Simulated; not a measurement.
**NH2 on the 1x1 (101) surface of anatase TiO2 (cut with top plane O), one in a 2x1 cell, started at the site 'over Ti at depth 1.4 Å'**

Host crystal: anatase TiO2, with a band gap (PBE, scalar-relativistic without spin-orbit coupling).

Calculation: r2SCAN, at the PBE geometry and the start's symmetry (plane waves to 500 eV, PAW).

Set-up: 39 atoms, 9.4 Å thick at the start under the adsorbate (thin: gaps and levels are the slab's own); mesh 3x4x1; 0.01 eV smearing; dipole correction on; single point; no symmetry held, on the structure that PBE left; spin-polarised, ending with about 0.4 μB a cell, a value that depends on the mesh; orders that need a larger cell were not tried, no spin-orbit, no U, no dispersion correction. The slab shows no gap over 0.04 eV on its mesh. The program's check for a lower electronic state was not made. It is one chosen start, not shown to be the lowest state of the adsorbate.

```yaml
adsorption energy against NH3(g) − ½ H2(g) at the same level: 2.82 eV
change_of_the_step_from_the_bottom_to_the_top_vacuum_level_against_the_clean_slab: -1.41 eV
height of the binding atom over the mean of the host atoms within 0.3 Å of the top one: 1.152 Å
nearest_host_atoms_of_the_binding_atom: O at 1.44 Å, O at 3.02 Å, Ti at 3.08 Å
note: in the relaxation the adsorbate left its starting site by 1.2 Å
```

A negative adsorption energy means that the adsorbate is more stable on the surface than in its reference.
